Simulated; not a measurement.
We look at the formation energy of TaN (rock salt, Fm-3m) from the elements. Reaction: Ta (bcc) + 1/2 N2 (gas) → TaN (rock salt). The sign is products less reactants. The value is per atom of the solid.

TaN (rock salt, Fm-3m), 2 atoms in the cell; metallic (partly filled levels) with PBE, k-point mesh 14×14×14 on the run's own vectors.
```
TaN
1.0
    0.00000     2.20862     2.20862
    2.20862     0.00000     2.20862
    2.20862     2.20862     0.00000
Ta N
1 1
Direct
  0.50000   0.50000   0.50000
  0.00000   0.00000   0.00000
```

Ta (bcc, Im-3m), 1 atom in the cell, k-point mesh 26×26×26 on the run's own vectors. Conventional cell: a = b = c = 3.320 Å, α = β = γ = 90.00°.

An isolated N2 molecule (singlet) in a box of 11 × 11 × 13 Å.

Computed with an electronic-structure code (plane waves, PAW), the program's default PAW set, cutoff 420 eV, 500 eV for r2SCAN. The structures are at rest with PBE; other levels are single points on them. Neutral cells; Fermi-Dirac smearing of at most 0.10 eV in the solids, energies taken to zero width. The lattices are those relaxed with PBE, so at other levels the solids can be strained, which adds to the spread. A dispersion term (D3(BJ), or D4 for r2SCAN) was computed beside these levels and is taken off wherever the name lacks it. Static lattices, no vibrational contributions. Spin-orbit coupling is left out.

Question: Predict the value from PBE.

Answer: -0.83 eV/atom, for Ta (bcc) + 1/2 N2 (gas) → TaN (rock salt).

Question: List the value at the remaining levels and say how far they part.

Answer: 
```json
[
 {"Functional": "r2SCAN", "value (eV/atom)": "-0.96", "less PBE": "-0.13"}
]
```

The levels span 0.13 eV/atom, from r2SCAN (-0.96) to PBE (-0.83).

The program is an electronic-structure code.
